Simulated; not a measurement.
Input:

```
CELL_PARAMETERS angstrom
      0.00000     2.94331     2.94331
      2.94331     0.00000     2.94331
      2.94331     2.94331     0.00000
ATOMIC_POSITIONS crystal
  Y  0.00000 0.00000 0.00000
  As 0.50000 0.50000 0.50000
```

No spin polarisation.

All numbers come from PBEsol (plane waves to 420 eV, PAW, scalar-relativistic without spin-orbit coupling). Settings: 17×17×17 k-points, 0.1 eV Fermi–Dirac smearing.

Q: Predict the band gap, pressure and space group.

A: Band gap: zero
Pressure: -5.1 GPa
Space group: Fm-3m (No. 225)

The cells carry an imposed strain or load. Stability against distortions was not tested. All final runs are without spin polarisation. The cell was made from YAs in the rock salt structure (space group Fm-3m, No. 225) by this change: isotropic strain +2.41 %. The zero or small gap of YAs can change with the level of theory.

The program is a first-principles code.
